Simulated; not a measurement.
Here is the system:

```yaml
crystal:
  lattice:
    - [0.00000, 3.15146, 3.15146]
    - [3.15146, 0.00000, 3.15146]
    - [3.15146, 3.15146, 0.00000]
  atoms:
    - { symbol: S, position: [0.25000, 0.25000, 0.25000] }
    - { symbol: Ca, position: [0.00000, 0.00000, 0.00000] }
```

No spin polarisation.

All numbers come from PBE (plane waves to 420 eV, PAW, no spin-orbit coupling). k-mesh 9×9×9 (Γ-centred); smearing 0.05 eV (Fermi–Dirac).

### Question
Predict the band gap, smallest direct gap and gap character.

### Answer
- Band gap = 3.64 eV
- Smallest direct gap = 3.78 eV
- Gap character = indirect, X → Γ

No phonon test of stability was made. The cell was made from BeS by this change: Be → Ca; the result is a hypothetical phase, not in the database extracts checked.

The program is a quantum-chemistry and plane-wave code.
